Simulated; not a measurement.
System: cubic perovskite CsHgCl3. Method: PBE (plane waves, PAW).

Run with plane-wave cutoff 520 eV, scalar-relativistic PAW data made under PBE.

Computed at the level's own relaxed cell.

Problem. Predict the equilibrium volume per atom and equilibrium lattice constant a.

Solution. 
- equilibrium volume per atom: 31.44 Å³/atom
- equilibrium lattice constant a: 5.397 Å

Measured, for comparison: equilibrium volume per atom 31.67 Å³/atom (temperature not stated, no zero-point or thermal correction; as tabulated in Moreira and Dias (2007), arXiv:cond-mat/0703451). Computed (rounded) less measured: equilibrium volume per atom -0.7 %. A static lattice is as a rule a little smaller and stiffer than an uncorrected measurement, which can account for part of this.

Note: the relaxation could not lower the start's symmetry, so the cell can be a saddle point above a distorted one.

Spin–orbit coupling is not included; it can shift volumes and moduli of such heavy elements.

Static lattice: no zero-point or thermal effects.

Cost on a shared machine: about 4 core-minutes (a rough figure).

The program is an electronic-structure code.
